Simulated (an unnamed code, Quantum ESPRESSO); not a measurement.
Rutile VO2 (high-temperature phase), the same level in two programs: PBE in the unnamed code (PAW), and PBE in Quantum ESPRESSO (norm-conserving pseudopotentials).

| quantity and level | first program | second program |
|---|---|---|
| equilibrium volume per atom, PBE | 9.94 Å³/atom (unnamed code) | ? |
| magnetic moment on each V atom, PBE | 0.83 μB (unnamed code) | 0.84 μB (Quantum ESPRESSO) |

**Question.** Fill in the missing entries.

**Answer.** 
- equilibrium volume per atom, PBE, second program: 9.91 Å³/atom (Quantum ESPRESSO)

Second less first, from the printed values: equilibrium volume per atom (PBE) -0.3 %, magnetic moment (PBE) +0.01 μB. The programs can differ in pseudopotentials, cutoffs and meshes.

unnamed code, first row: plane-wave cutoff 520 eV, 12×12×20 k mesh (along the axes of the cell as run), Fermi–Dirac smearing 0.05 eV, spin-polarised with parallel moments, scalar-relativistic PAW data made under PBE.

Quantum ESPRESSO, first row: plane-wave cutoff 1143 eV, 6×6×10 k mesh (along the axes of the cell as run), Fermi–Dirac smearing 0.05 eV, ferromagnetic start, spin-polarised with parallel moments.

Caveats: symmetry holds this phase in the static calculation, where it need not be a minimum (PBE); parallel moments are the lowest in energy of the orders tried in PBE (parallel, antiparallel, non-magnetic), while real rutile VO2 is a paramagnetic metal; the relaxation could not lower the start's symmetry, so the cell can be a saddle point above a distorted one (PBE). The unnamed code's density-functional and Hartree–Fock values are scalar-relativistic unless marked +SOC, with PAW data made under PBE.
